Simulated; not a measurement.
# Ag: response to strain

Take Ag in the fcc (Cu type) structure (space group Fm-3m, No. 225; a = 4.1489 Å; relaxed with 0.1 eV smearing) as the base. Axes: x, y, z lie along the cube axes.

Strains are applied to the cell and any free atomic positions relax; under biaxial strain the out-of-plane vector relaxes too.

Computed with plane-wave PAW DFT at the PBE level (unnamed code 420 eV), without spin-orbit coupling, earlier PAW set.

Candidates:
(a) biaxial strain −1.80 %, plane normal [001], relaxed out of plane
(b) isotropic strain +0.23 %
(c) isotropic strain +2.32 %

Notes on the quantities. energy relative to the base: free energy F.

Question: Order them by energy relative to the base, lowest first.

Answer: (b) isotropic strain +0.23 % (+0.2 meV/atom), (a) biaxial strain −1.80 %, plane normal [001], relaxed out of plane (+2.9 meV/atom), (c) isotropic strain +2.32 % (+22 meV/atom)

No phonon test of stability was made.
